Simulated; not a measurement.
An unnamed-code run: GaCuSe2 with a change (Se → Br); PBEsol in the unnamed code (plane waves to 420 eV, PAW, without spin-orbit coupling).

Input:

Unnamed-code input:
```yaml
crystal:
  lattice:
    - [-3.6064148077, 3.6064148077, 3.7143531401]
    - [3.6064148077, -3.6064148077, 3.7143531401]
    - [3.6064148077, 3.6064148077, -3.7143531401]
  atoms:
    - { symbol: Cu, position: [0, 0, 0] }
    - { symbol: Cu, position: [0.75, 0.25, 0.5] }
    - { symbol: Ga, position: [0.5, 0.5, 0] }
    - { symbol: Ga, position: [0.25, 0.75, 0.5] }
    - { symbol: Br, position: [0.375, 0.3091363788, 0.4341363788] }
    - { symbol: Br, position: [0.875, 0.9408636212, 0.5658636212] }
    - { symbol: Br, position: [0.0591363788, 0.625, 0.9341363788] }
    - { symbol: Br, position: [0.6908636212, 0.125, 0.0658636212] }
basis: { ecutwfc: 420, ecutrho_ratio: 4, xc_grid: 2, fft_grid_basis: typed }
kpoints: { mp_grid: { grid: [7, 7, 7] } }
hamiltonian:
  xc: pbesol
  dispersion: none
  pseudopotentials: { kind: paw }
scf: { occupations: { method: fermi_dirac, width: 0.05 }, convergence: { dr2_threshold: 0.0000000008 } }
output: { forces: true, stress: true }
checkpoint: { write: state.ck, write_every: 1000 }
```

Output:

```
WARN dft: RAYON_NUM_THREADS=1 ignored (pool sized by the plan → 1); use --threads N
Pseudopotentials: kind: paw
Pseudopotential: Cu, paw, valence charge 19
Pseudopotential: Ga, paw, valence charge 13
Pseudopotential: Br, paw, valence charge 7
Functional definition: PBEsol
Crystal: 8 atoms, lattice volume = 193.239 Å³
Basis set: ecut = 420 eV, 3781 PW (Γ), exchange–correlation on 90×90×90 points (8 copies of the dense FFT grid, shifted against one another)
Bands: 54, of which v1, the nominal top of the filled ones, is band 46 counted from 1 (45 counted from 0)
Symmetry: 8 space group operations
Space group: I-42d (ITA 122), of the structure as read, at distance tolerance 5.8e-5 Å
k-points: 40 of 343 (time reversal used)
PAW frozen core: Cu, regenerated for the run's functional, and the local potential with it
PAW frozen core: Ga, regenerated for the run's functional, and the local potential with it
PAW frozen core: Br, regenerated for the run's functional, and the local potential with it
Initial density: superposition of atomic densities (neutral atoms: chi_scale 0, normalization atom), corrected by the library's trained network
Initial wavefunctions: pseudopotential atomic-orbital guess
Eigensolver: davidson
Functional: x = pbesol(κ = 0.804, μ = 0.12345679012345678), c = pbesol(β = 0.046)
SCF iter   1: F=—  HF=-31612.185381 eV  |F-HF|=—  |Δ(HF+E_count)|=         —  Δρ=3.73e-3  dr2=2.74e-2  ethr=1.77e-3  ⟨swp⟩=7.2  Hψ=8689  notcnv=0
all-band conjugate gradients solve this SCF's bands
preconditioner: auto → Resta (q_TF=auto, 2.411 Å⁻¹)
SCF iter   2: F=—  HF=-31612.181390 eV  |F-HF|=—  |Δ(HF+E_count)|=   3.99e-3  Δρ=2.82e-3  dr2=2.13e-2  ethr=2.97e-5  ⟨swp⟩=2.0  Hψ=4482  notcnv=0  defer=80
SCF iter   3: F=—  HF=-31612.178400 eV  |F-HF|=—  |Δ(HF+E_count)|=   2.99e-3  Δρ=2.25e-3  dr2=7.67e-3  ethr=2.31e-5  ⟨swp⟩=2.4  Hψ=3314  notcnv=0  defer=80
SCF iter   4: F=—  HF=-31612.176604 eV  |F-HF|=—  |Δ(HF+E_count)|=   1.80e-3  Δρ=6.79e-4  dr2=1.30e-3  ethr=8.34e-6  ⟨swp⟩=3.0  Hψ=3908  notcnv=0  defer=80
SCF iter   5: F=—  HF=-31612.176234 eV  |F-HF|=—  |Δ(HF+E_count)|=   3.70e-4  Δρ=3.05e-4  dr2=2.14e-4  ethr=1.41e-6  ⟨swp⟩=2.0  Hψ=3328  notcnv=0  defer=80
SCF iter   6: F=—  HF=-31612.176233 eV  |F-HF|=—  |Δ(HF+E_count)|=   9.31e-7  Δρ=6.58e-5  dr2=1.61e-5  ethr=2.33e-7  ⟨swp⟩=2.0  Hψ=2976  notcnv=0  defer=80
SCF iter   7: F=—  HF=-31612.176236 eV  |F-HF|=—  |Δ(HF+E_count)|=   3.39e-6  Δρ=4.86e-5  dr2=2.45e-6  ethr=1.75e-8  ⟨swp⟩=2.0  Hψ=3574  notcnv=0  defer=80
SCF iter   8: F=—  HF=-31612.176316 eV  |F-HF|=—  |Δ(HF+E_count)|=   8.00e-5  Δρ=4.79e-6  dr2=5.03e-8  ethr=2.66e-9  ⟨swp⟩=2.0  Hψ=3041  notcnv=0  defer=82
SCF iter   9: F=—  HF=-31612.176316 eV  |F-HF|=—  |Δ(HF+E_count)|=   2.45e-8  Δρ=3.63e-6  dr2=2.40e-8  ethr=5.47e-11  ⟨swp⟩=2.1  Hψ=3891  notcnv=0  defer=82
SCF iter  10: F=—  HF=-31612.176316 eV  |F-HF|=—  |Δ(HF+E_count)|=   3.03e-9  Δρ=7.92e-7  dr2=9.62e-10  ethr=2.61e-11  ⟨swp⟩=2.0  Hψ=3028  notcnv=0  defer=82
SCF iter  11: F=-31612.176316 eV  HF=-31612.176316 eV  |F-HF|=2.91e-11  |Δ(HF+E_count)|=  1.96e-10  Δρ=1.69e-7  dr2=6.29e-11  ethr=1.00e-12  ⟨swp⟩=4.0  Hψ=7410  notcnv=0
SCF 1 converged in 11 iterations: F = -31612.176316 eV  dr2 = 6.29e-11
SCF converged after 11 iterations
Free energy (F): -31612.176316 eV
Harris-Foulkes:  -31612.176316 eV  (|F-HF|=2.91e-11)
Internal energy: -31612.176316 eV  (E = F + TS)
E sigma→0 (E₀):  -31612.176316 eV
Entropy (-TS):   -0.000000 eV (-0.000 meV/atom)
Fermi energy:    6.998134 eV
--- Per-component energies (eV) ---
  E_band       = -1243.046300
  E_kinetic    = 1359.805140
  E_local      = -17126.706149  (includes V_loc(G=0)·N_el)
  E_nonlocal   = 1936.384855
  E_hartree    = 7565.443864
  E_xc         = -1356.345207
  E_vxc        = -755.003938  (∫ρ·V_xc dr)
  E_paw        = -15973.345161  (= ΣΔE_a)
  E_vpaw       = -1788.413468  (= ΣTr[D̂ρ^β])
  E_aug_tail   = 0.000358  (compensation charges beyond the density's cutoff)
  E_ewald      = -8019.921458
  E_core_change = 2.507441  (= ΣΔE_core)
  E_smearing   = -0.000000  (= −TS)
  E_closure    = 0.000000  (closes the sum)
  Σ components = -31612.176316   (vs F -31612.176316, Δ=0.00e0)
  [band-id]    e_kinetic+e_local+e_nonlocal+2·e_hartree+e_vxc+e_vpaw+e_augmentation_tail = -1243.045474   (vs E_band -1243.046300, Δ=8.26e-4)
--- Forces (eV/Å), atoms counted from 1 ---
  atom   1  Cu    -0.00000000    -0.00000000     0.00000000
  atom   2  Cu    -0.00000000     0.00000000     0.00000000
  atom   3  Ga    -0.00000000    -0.00000000    -0.00000000
  atom   4  Ga    -0.00000000     0.00000000     0.00000000
  atom   5  Br    -0.00034232     0.00000000     0.00000000
  atom   6  Br     0.00034232     0.00000000     0.00000000
  atom   7  Br    -0.00000000    -0.00034232    -0.00000000
  atom   8  Br     0.00000000     0.00034232     0.00000000
  max |Σ_I F_I| component: 5.12e-17 eV/Å
--- Stress (GPa, compression-positive) ---
        0.008283      -0.000000       0.000000
        0.000000       0.008283      -0.000000
       -0.000000      -0.000000      -0.004351
  P = ⅓ Tr σ = 0.0041 GPa (0.041 kbar)
  The stress holds the Pulay correction. Without it, at fixed plane waves, as pw.x and ABINIT print it: P = -0.0322 GPa
  The stress includes an estimate of the error left by incomplete SCF convergence (largest component -0.0001 GPa).
--- Band table ---
  band table: none
```

Whether these cells are dynamically stable was not tested. No Hubbard U is applied. The final runs are not spin-polarised. The cell was made from GaCuSe2 by this change: Se → Br; the result is a hypothetical phase, not in the database extracts checked. GaCuBr2 changed shape or symmetry markedly on relaxing and may have left the parent's structure type.
